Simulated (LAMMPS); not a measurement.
LAMMPS 22 Jul 2025, classical MD, Stillinger-Weber (Si.sw): Si, 1728 atoms.

- task = MD, nve
- potential = Stillinger-Weber, Si.sw
- copies of the repeat unit = 6×6×6
- shape (slab and sphere leave vacuum in the box) = bulk
- neighbor skin = 2 Å
- neigh_modify = every 1 delay 0 check yes
- newton = on (default)
- atom_modify sort (bins of 2 Å where set) = 1000 (default)
- comm_style = brick (default)
- box = 32.6 × 32.6 × 32.6 Å
- start = generated diamond lattice, warmed in an untimed run

All runs start from one configuration, warmed at this fixed volume for 1000 steps under a thermostat at 100 K. The run at the shortest step has a mean temperature of 96.8 K and a mean pressure of 0.1 GPa.

Each run covers about 2.0 ps at constant energy (mean temperature 96.8 K at the shortest step); σ is the standard deviation over the printed steps. One run each, on a shared machine, so no times are given.

Steps tried: 0.5 fs, 1 fs, 2 fs, 2.5 fs, 4 fs, 5 fs, 8 fs, 10 fs, 16 fs, 20 fs, 32 fs.

Choose the longest time step that keeps σ(total energy)/σ(kinetic energy) under 10 %.

5 fs. The run fails or blows up at 16 fs, 20 fs, 32 fs.

```csv
time step,σ(E total)/σ(E kinetic),last minus first total energy (meV/atom),mean temperature (K)
0.5 fs,0.00048,under 0.001,96.8
1 fs,0.0019,under 0.001,96.8
2 fs,0.0077,−0.0021,96.5
2.5 fs,0.012,−0.0038,96.4
4 fs,0.032,−0.011,95.6
5 fs,0.051,+0.0012,94.9
8 fs,0.16,+0.054,91.9
10 fs,0.30,+0.28,89.1
16 fs,stops: Lost atoms,—,—
20 fs,stops: Lost atoms,—,—
32 fs,stops: Lost atoms,—,—
```

The bar is a choice.
